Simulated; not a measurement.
Adsorption energy and surface dipole of H on the 1x1 (110) surface of zinc-blende GaAs (cut with top plane As + Ga), one in a 2x1 cell, started at the site 'top As', worked from the runs' numbers; total energies count from the potentials' own zero.

Level of theory: r2SCAN, at the PBE geometry (plane waves to 500 eV, PAW).

Model: 21-atom slab, 8.6 Å thick at the start under the adsorbate (thin: gaps and levels are the slab's own), 3x4x1 mesh, Fermi-Dirac 0.01 eV, dipole correction, single point; on the structure that PBE left under its start's symmetry; spin-polarised, ending with about 0.7 μB a cell, a value that depends on the mesh; orders that need a larger cell were not tried, no spin-orbit, no U, no dispersion correction. The slab shows no gap on its mesh. The program's check for a lower electronic state was not made.

```
quantity                                                            value
----------------------------------------------------------  -------------
slab with the adsorbate                                     -86568.287 eV
clean slab, same cell and mesh                              -86553.196 eV
reference, ½ H2(g)                                             -15.945 eV
area of the cell                                                 46.69 Å²
change of the step from the bottom to the top vacuum level      -0.532 eV
```

What is the adsorption energy against this reference?

E(slab + adsorbate) − E(slab) − E(reference) = 0.85 eV, so in this state the adsorbate is less stable than in the reference, at a coverage of 2.14 a nm².

What dipole does adsorption add to the slab along the outward normal (Helmholtz relation, ε₀ = 0.005526 e/(V·Å))?

p = −ε₀·A·ΔV = 0.137 e·Å = 0.66 D; its positive end points to the vacuum, which lowers the vacuum level.
